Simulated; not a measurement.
A geometry from early in the relaxation of a constructed model of the (111) surface of fcc Pd, a layer of Sn in place of the third plane (bottom of the slab: a bare face, its two planes held).

```xyz
6
Lattice="2.7886 0.0000 0.0000 -1.3943 2.4150 0.0000 0.0000 0.0000 27.5000" Properties=species:S:1:pos:R:3 pbc="T T T"
Pd     0.0000     1.6100     8.0578
Pd     1.3943     0.8050    10.3347
Pd     0.0000     0.0000    12.6593
Sn     0.0000     1.6100    14.9860
Pd     1.3943     0.8050    17.2855
Pd     0.0000     0.0000    19.6346
```

Set-up: 6 atoms, 11.4 Å thick at the start; mesh 15x15x1; 0.1 eV smearing; dipole correction on; one frame; held to the start's symmetry, so lower structures may exist; no spin, no spin-orbit, no U.

Task: Which of the free atoms feel forces over three tenths of the largest in PBE, and what are they? Held atoms (counted from 1): 1, 2.

Result: 

```json
[
 {"atom": "Pd5", "Fx (eV/Å)": "0.00", "Fy": "0.00", "Fz": "0.15"},
 {"atom": "Pd6", "Fx (eV/Å)": "0.00", "Fy": "0.00", "Fz": "-0.10"}
]
```
